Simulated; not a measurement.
Base system: CoTe2 (space group Pnnm, No. 58; a = 5.259 Å, b = 6.192 Å, c = 3.862 Å; non-magnetic). Axes: x, y, z lie along a, b, c of the conventional cell.

Computed with PBEsol, PAW, 420 eV (no SOC).

Strains are applied to the cell and any free atomic positions relax; under biaxial strain the out-of-plane vector relaxes too.

One change was made to it. Results:

The shortest interatomic distance drops by 0.031 Å (2.537 Å → 2.506 Å); the pressure (mean of the normal stresses, compression positive) goes from zero to 2.8 GPa.

Q: Which change produced these results?
(A) biaxial strain −1.11 %, plane normal [001], relaxed out of plane
(B) strain tensor (xx, yy, zz, yz, xz, xy) = (−0.44, −2.59, +1.67, −0.54, −0.75, −1.41) %
(C) strain tensor (xx, yy, zz, yz, xz, xy) = (+1.09, −0.53, −2.19, −0.85, +0.38, +0.01) %
(D) strain tensor (xx, yy, zz, yz, xz, xy) = (−0.79, +0.29, −2.10, −0.81, −0.64, −0.53) %

A: D, strain tensor (xx, yy, zz, yz, xz, xy) = (−0.79, +0.29, −2.10, −0.81, −0.64, −0.53) %. For comparison, the pressure in the other runs: strain tensor (xx, yy, zz, yz, xz, xy) = (+1.09, −0.53, −2.19, −0.85, +0.38, +0.01) % gives 1.8 GPa; strain tensor (xx, yy, zz, yz, xz, xy) = (−0.44, −2.59, +1.67, −0.54, −0.75, −1.41) % gives 1.8 GPa; biaxial strain −1.11 %, plane normal [001], relaxed out of plane gives 1.6 GPa.

Without a gap, meshes like the base's 9×8×12 leave anisotropic stresses uncertain by several tenths of a GPa, and small strain energies with them. Stability against distortions was not tested. Starting moments died away, wholly or in part, for the base; another magnetic solution may exist. All final runs are without spin polarisation.
